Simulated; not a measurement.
Base system: KTaO3 in the cubic perovskite structure (space group Pm-3m, No. 221; a = 4.0244 Å). Axes: x, y, z lie along the cube axes.

The values are results of PBE (plane waves to 420 eV, PAW, scalar-relativistic without spin-orbit coupling), not measurements.

Strains are applied to the cell and any free atomic positions relax.

One change was made to it. Results:

```tsv
quantity	base	after
band gap	2.16 eV	2.14 eV
smallest direct gap	2.78 eV	2.73 eV
pressure (mean of the normal stresses, compression positive)	0.1 kbar	0.1 kbar
```

Task: Which change produced these results?
A. tensor shear ε_xy = +1.67 %
B. tensor shear ε_xy = +0.67 %
C. tensor shear ε_xy = +2.00 %

Result: B, tensor shear ε_xy = +0.67 %. For comparison, the band gap in the other runs: tensor shear ε_xy = +1.67 % gives 2.10 eV; tensor shear ε_xy = +2.00 % gives 2.08 eV.

With Ta present, leaving out spin-orbit coupling can change the band edges. Whether these cells are dynamically stable was not tested.

The program is an electronic-structure code.
